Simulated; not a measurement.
Results of rVV10 (PAW) for antifluorite Li2Te.

Input:

Input:
```yaml
crystal:
  lattice:
    - [0.0, 3.3255441658, 3.3255441658]
    - [3.3255441658, 0.0, 3.3255441658]
    - [3.3255441658, 3.3255441658, 0.0]
  atoms:
    - { symbol: Li, position: [0.25, 0.25, 0.25] }
    - { symbol: Li, position: [0.75, 0.75, 0.75] }
    - { symbol: Te, position: [0.0, 0.0, 0.0] }
basis:
  ecutwfc: 520
  ecutrho_ratio: 4
  xc_grid: 2
kpoints:
  mp_grid: { grid: [10, 10, 10] }
hamiltonian:
  xc: { exchange: rpw86, correlation: pbe }
  dispersion: rvv10
  pseudopotentials: { kind: paw }
scf:
  occupations: { method: fermi_dirac, width: 0.01 }
  convergence: { dr2_threshold: 0.0000000003 }
output:
  forces: true
  stress: true
  eigenvalues: true
```

Problem. How many irreducible k-points, plane waves at Γ does the program set up, and what pressure does the run end with?

Solution. 47 irreducible k-points, 1989 plane waves at Γ; P = -1.37 GPa, so the cell is stretched on average and its volume would shrink at this level.

Output (set-up and result lines):

```
Crystal: 3 atoms, lattice volume = 73.556 Å³
Basis set: ecut = 520 eV, 1989 PW (Γ), exchange–correlation on 72×72×72 points (8 copies of the dense FFT grid, shifted against one another)
Bands: 15, of which v1, the nominal top of the filled ones, is band 11 counted from 1 (10 counted from 0)
Symmetry: 48 space group operations
Space group: Fm-3m (ITA 225), of the structure as read, at distance tolerance 4.2e-5 Å
k-points: 47 of 1000
Functional: x = rpw86, c = pbe(β = 0.06672455060314922) + rvv10(b = 6.3, C = 0.0093)
SCF iter   1: F=—  HF=-7441.356491 eV  |F-HF|=—  |Δ(HF+E_count)|=         —  Δρ=2.10e-3  dr2=5.76e-3
SCF iter   2: F=—  HF=-7441.353373 eV  |F-HF|=—  |Δ(HF+E_count)|=   3.12e-3  Δρ=7.39e-4  dr2=2.06e-4
  ...
SCF iter   5: F=—  HF=-7441.353668 eV  |F-HF|=—  |Δ(HF+E_count)|=   8.72e-8  Δρ=6.05e-6  dr2=2.66e-8
SCF iter   6: F=-7441.353668 eV  HF=-7441.353668 eV  |F-HF|=5.91e-11  |Δ(HF+E_count)|=   4.67e-9  Δρ=7.32e-7  dr2=2.48e-10
SCF 1 converged in 6 iterations: F = -7441.353668 eV  dr2 = 2.48e-10
SCF converged after 6 iterations
Free energy (F): -7441.353668 eV
Internal energy: -7441.353668 eV  (E = F + TS)
E sigma→0 (E₀):  -7441.353668 eV
Fermi energy:    4.527432 eV
--- Forces (eV/Å), atoms counted from 1 ---
  atom   1  Li    -0.00000000    -0.00000000     0.00000000
  atom   2  Li    -0.00000000     0.00000000     0.00000000
  atom   3  Te    -0.00000000     0.00000000    -0.00000000
--- Stress (GPa, compression-positive) ---
       -1.374649      -0.000000       0.000000
        0.000000      -1.374649       0.000000
       -0.000000      -0.000000      -1.374649
  P = ⅓ Tr σ = -1.3746 GPa (-13.746 kbar)
```

The cell is one volume of an energy–volume scan, off the minimum.

The PAW data were made under PBE.
